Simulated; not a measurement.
By hand: formation energy of Ba3SrTi4O12 (P4mm) from the elements

Consider the formation energy of Ba3SrTi4O12 (P4mm) from the elements. Reaction: Sr (fcc) + 4 Ti (hcp) + 3 Ba (bcc) + 6 O2 (gas) → Ba3SrTi4O12 (P4mm). Negative: the products are lower in energy. The value is per atom of the solid.

Ba3SrTi4O12 (P4mm), 20 atoms in the cell; this is a structure built by hand that this text hasn't matched to a measured one; spin state with PBE: run without spin. Conventional cell: a = b = 3.972 Å, c = 16.587 Å, α = β = γ = 90.00°.

The program with PAW potentials; structures come from PBE relaxations, nuclei static, no net charge. The program runs with its default PAW set. Other levels take these structures. The lattices are those relaxed with PBE, so at other levels the solids can be strained, which adds to the spread. Larger cells are relaxed from a start prepared with the learned potential CHGNet, on a coarser mesh till forces fall under 0.03 eV/Å, which some starts already meet. A dispersion term (D3(BJ), or D4 for r2SCAN) was computed beside these levels and is taken off wherever the name lacks it. The runs are scalar-relativistic, without spin-orbit coupling.

Total energies of the cells in eV, at zero smearing width. They compare only within one column; the weights balance every element.

| cell | atoms | weight | PBE | LDA |
|---|---|---|---|---|
| Ba3SrTi4O12 (P4mm) | 20 | +1 | -38233.32385 | -37282.20402 |
| Sr (fcc) | 1 | −1 | -3544.22153 | -3444.28499 |
| Ti (hcp) | 2 | −2 | -4999.33129 | -4900.52481 |
| Ba (bcc) | 1 | −3 | -5949.53911 | -5779.53735 |
| O2 (gas) | 2 | −6 | -1129.93688 | -1104.69203 |

PBE: (-38233.32385) − (-3544.22153) − 2 × (-4999.33129) − 3 × (-5949.53911) − 6 × (-1129.93688) = -62.201 eV; dividing by 20 atoms gives -3.11 eV/atom.

LDA: (-37282.20402) − (-3444.28499) − 2 × (-4900.52481) − 3 × (-5779.53735) − 6 × (-1104.69203) = -70.105 eV; dividing by 20 atoms gives -3.51 eV/atom.

What follows from the PBE value: A formula unit of Ba3SrTi4O12 has 20 atoms, so it forms with -3.1101 × 20 = -62.202 eV, or -6001.6 kJ/mol at 96.485 kJ/mol per eV.
